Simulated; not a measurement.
Structures of equal composition on the (111) surface of silicon (Si plane on top): (√3x√3)R30° Si adatom at H3; (√3x√3)R30° Si adatom at T4. The slabs share one bottom face, and each structure is named by its start. These are constructed structures in small cells; real faces may alloy, dewet or reconstruct in larger ones, and not all known structures of the face are among them. Slabs of about 13 Å, Fermi-Dirac smearing of 0.025 eV. Bottom of the slabs: H caps. Relaxed from the named starts with such symmetry as they have, on meshes of like density; energies extrapolated to zero smearing; spin only where a row says so; no spin-orbit coupling, no U. Brackets mark spin-polarised runs, whose order is one that fits the cell. Where a second, spin-polarised start was run, the lower counts.

Calculation: PBE (plane waves to 420 eV, PAW).

### Question
Order them by energy per 1x1 cell (lowest first) at the level PBE.

### Answer
(√3x√3)R30° Si adatom at T4 (0.000 eV [spin, 0.4 μB a cell], no gap on the mesh), (√3x√3)R30° Si adatom at H3 (0.212 eV [spin start, no net moment], no gap on the mesh)
